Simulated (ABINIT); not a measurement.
ABINIT run on a (001) slab of Hf (cut from a parent of space group no. 194; 2 atoms in the cell): self-consistent single point.

Method of the run: PBE, norm-conserving pseudopotentials (PseudoDojo nc-sr-05 PBE standard) (plane waves; ABINIT 10.0.3).

```yaml
crystal:
  lattice:
    - [3.20595, 0.00000, 0.00000]
    - [-1.60298, 2.77643, 0.00000]
    - [0.00000, 0.00000, 16.53760]
  atoms:
    - { symbol: Hf, position: [0.66667, 0.33333, 0.42328] }
    - { symbol: Hf, position: [0.33333, 0.66667, 0.57672] }
```

Reference input (self-consistent single point, DFT, PBE, plane waves, norm-conserving pseudopotentials (PseudoDojo nc-sr-05 PBE standard)): pseudos = [Hf.upf]; ecut = 789 eV; ixc = 11; occopt = 3; tsmear = 0.1 eV; ngkpt = 6 6 1; nshiftk = 1; shiftk = 0 0 0; potentials = PseudoDojo nc-sr-05 PBE standard; nband = 17; kptopt = 1; nstep = 50. This run's input differs from it in these lines:

```diff
@@ -15,3 +15,3 @@
          0.3333333333    0.6666666667    0.5767220000
-ecut 789 eV
+ecut 544 eV
 ixc 11
```

The program printed (abridged):

```
--- !BeginCycle
solver: {iscf: 7, nstep: 50, nline: 4, wfoptalg: 0, }
tolerances: {toldfe: 1.00E-09, }
...

     iter   Etot(hartree)      deltaE(h)  residm     vres2
 ETOT  1  -112.54972866487    -1.125E+02 1.307E-01 2.709E+03
 ETOT  2  -112.73685520516    -1.871E-01 3.547E-03 6.928E+01
 ETOT  3  -112.74312663765    -6.271E-03 1.983E-03 1.078E+02
 ETOT  4  -112.74412272406    -9.961E-04 2.441E-04 5.495E+01
 ETOT  5  -112.74450175427    -3.790E-04 1.775E-04 2.991E+01
   [... 19 lines left out ...]
 ETOT 25  -112.74480155109    -6.386E-09 3.531E-08 1.955E-04
 ETOT 26  -112.74480155241    -1.320E-09 4.256E-08 2.918E-05
 ETOT 27  -112.74480155246    -4.520E-11 1.285E-08 2.999E-05
 ETOT 28  -112.74480155246    -7.276E-12 1.537E-08 2.452E-05
 At SCF step   28, etot is converged :
  for the second time, diff in etot=  7.276E-12 < toldfe=  1.000E-09

 Cartesian components of stress tensor (hartree/bohr^3)
  sigma(1 1)=  1.52301430E-04  sigma(3 2)=  0.00000000E+00
  sigma(2 2)=  1.52301430E-04  sigma(3 1)=  0.00000000E+00
  sigma(3 3)=  1.67266516E-04  sigma(2 1)=  5.41929640E-15

 ----iterations are completed or convergence reached----

 reduced coordinates (array xred) for    2 atoms
       0.666666666667      0.333333333333      0.423278000000
       0.333333333333      0.666666666667      0.576722000000
 cartesian forces (eV/Angstrom) at end:
    1      0.00000000000000    -0.00000000000000     1.10681407371775
    2     -0.00000000000000     0.00000000000000    -1.10681407371775
 frms,max,avg= 6.3901940E-01 1.1068141E+00   0.000E+00  0.000E+00  0.000E+00 e/A
   [... lines left out ...]
 Fermi (or HOMO) energy (eV) =   0.37197   Average Vxc (eV)=  -4.83540
   [... lines left out ...]
total_energy        : -1.12744801552464E+02
total_energy_eV     : -3.06794207326362E+03
band_energy         : -2.29570269020847E+01
...

-Cartesian components of stress tensor (GPa)         [Pressure= -4.6276E+00 GPa]
- sigma(1 1)=  4.48086201E+00  sigma(3 2)=  0.00000000E+00
- sigma(2 2)=  4.48086201E+00  sigma(3 1)=  0.00000000E+00
- sigma(3 3)=  4.92114997E+00  sigma(2 1)=  1.59441178E-10

 Calculation completed.
```

The run converged in 28 iterations. Against the reference run the free energy rises by 131 meV/atom and the largest force moves little (1.101 to 1.107 eV/Å).

The starting cell has typed, rounded lattice constants, without a prior relaxation at this level. The slab is cut from that crystal, and its faces are unrelaxed. Its lattice was rescaled by up to half a per cent. Forces in this geometry exceed 1 eV/Å.

Cost on one core of a shared machine: roughly 40 s.
